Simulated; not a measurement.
Unnamed-code run on NaNbO3 (P4/mbm, 10 atoms in the cell): self-consistent single point.

Method of the run: revPBE, default PAW files made with PBE (plane waves; the unnamed code).

The change in words: lattice scaled by 0.985; basis.ecutwfc: 420 eV → 250 eV. Reference geometry:
```
CELL_PARAMETERS angstrom
      5.57352     0.00000     0.00000
      0.00000     5.57352     0.00000
      0.00000     0.00000     4.01795
ATOMIC_POSITIONS crystal
  Na 0.00000 0.50000 0.50000
  Na 0.50000 0.00000 0.50000
  Nb 0.50000 0.50000 0.00000
  Nb 0.00000 0.00000 0.00000
  O  0.80110 0.69890 0.00000
  O  0.19890 0.30110 0.00000
  O  0.30110 0.80110 0.00000
  O  0.69890 0.19890 0.00000
  O  0.00000 0.00000 0.50000
  O  0.50000 0.50000 0.50000
```

Reference input (self-consistent single point, DFT, revPBE, plane waves, default PAW files made with PBE): basis.ecutwfc = 420 eV; kpoints.mp_grid.grid = 4 4 6; hamiltonian.xc = revpbe; hamiltonian.pseudopotentials = {kind: paw} (the program's default PAW files); scf.occupations.method = fixed. This run's input differs from it in these lines:

Unnamed-code input:
```diff
@@ -2,5 +2,5 @@
   lattice:
-    - [5.573520, 0.000000, 0.000000]
-    - [0.000000, 5.573520, 0.000000]
-    - [0.000000, 0.000000, 4.017950]
+    - [5.489917, 0.000000, 0.000000]
+    - [0.000000, 5.489917, 0.000000]
+    - [0.000000, 0.000000, 3.957681]
   atoms:
@@ -17,3 +17,3 @@
 basis:
-  ecutwfc: 420.0
+  ecutwfc: 250.0
 kpoints:
```

Output (repeated stretches shortened):

```
SCF iter   1: F=—  HF=-15501.860966 eV  |F-HF|=—  |Δ(HF+E_count)|=         —  Δρ=5.40e-2  dr2=1.17e0  ethr=1.77e-3  ⟨swp⟩=4.1  Hψ=4096  notcnv=0  defer=142
all-band conjugate gradients solve this SCF's bands
preconditioner: auto → Resta (q_TF=auto, 2.553 Å⁻¹)
SCF iter   2: F=—  HF=-15501.683257 eV  |F-HF|=—  |Δ(HF+E_count)|=   1.78e-1  Δρ=2.03e-2  dr2=2.49e-1  ethr=1.46e-3  ⟨swp⟩=2.0  Hψ=2027  notcnv=0  defer=167
   [... lines left out ...]
SCF iter   6: F=—  HF=-15501.700338 eV  |F-HF|=—  |Δ(HF+E_count)|=   6.13e-6  Δρ=1.19e-4  dr2=1.55e-5  ethr=1.34e-7  ⟨swp⟩=2.0  Hψ=1834  notcnv=0  defer=84
SCF iter   7: F=—  HF=-15501.702607 eV  |F-HF|=—  |Δ(HF+E_count)|=   2.27e-3  Δρ=8.80e-5  dr2=6.76e-6  ethr=1.94e-8  ⟨swp⟩=2.4  Hψ=2176  notcnv=0  defer=88
SCF iter   8: F=—  HF=-15501.702609 eV  |F-HF|=—  |Δ(HF+E_count)|=   2.08e-6  Δρ=3.55e-5  dr2=1.34e-6  ethr=8.46e-9  ⟨swp⟩=2.0  Hψ=1994  notcnv=0  defer=88
SCF iter   9: F=-15501.702609 eV  HF=-15501.702610 eV  |F-HF|=1.40e-8  |Δ(HF+E_count)|=   9.05e-7  Δρ=9.18e-6  dr2=5.59e-8  ethr=1.25e-10  ⟨swp⟩=8.9  Hψ=5498  notcnv=0
SCF 1 converged in 9 iterations: F = -15501.702609 eV  dr2 = 5.59e-8
Free energy (F): -15501.702609 eV
Internal energy: -15501.702609 eV  (E = F + TS)
E sigma→0 (E₀):  -15501.702609 eV
Fermi energy:    7.736881 eV
--- Forces (eV/Å), atoms counted from 1 ---
  atom   1  Na     0.00000000     0.00000000     0.00000000
  atom   2  Na     0.00000000    -0.00000000     0.00000000
  atom   3  Nb    -0.00000000    -0.00000000     0.00000000
  atom   4  Nb    -0.00000000     0.00000000     0.00000000
  atom   5  O     -0.06640513     0.06640513     0.00000000
  atom   6  O      0.06640513    -0.06640513     0.00000000
  atom   7  O     -0.06640513    -0.06640513     0.00000000
  atom   8  O      0.06640513     0.06640513     0.00000000
  atom   9  O      0.00000000     0.00000000     0.00000000
  atom  10  O      0.00000000    -0.00000000     0.00000000
--- Stress (GPa, compression-positive) ---
        3.670022       0.000000       0.000000
        0.000000       3.670022       0.000000
        0.000000       0.000000       4.972456
  P = ⅓ Tr σ = 4.1042 GPa (41.042 kbar)
  The stress holds the Pulay correction. Without it, at fixed plane waves, as pw.x and ABINIT print it: P = -68.1633 GPa
```

The run converged in 9 iterations. Against the reference run the free energy goes up by 1.16 eV/atom, the pressure goes from -1.55 to 4.10 GPa, the largest force goes from 0.161 to 0.094 eV/Å and the gap on the mesh goes from 1.645 to 1.831 eV.

The starting cell comes from a database of computed structures (which also holds hypothetical and non-ambient phases and stackings), without a prior relaxation at this level. For this run, on top of that: lattice scaled by 0.985. The unnamed code's pressure includes its estimate of the finite-basis (Pulay) stress. Without the estimate this run gives -68.16 GPa. The cutoff lies below the one recommended for these files: the rise in energy is nearly all basis-set error, not the cost of the compression, and the changes in pressure, force and gap mix both effects.
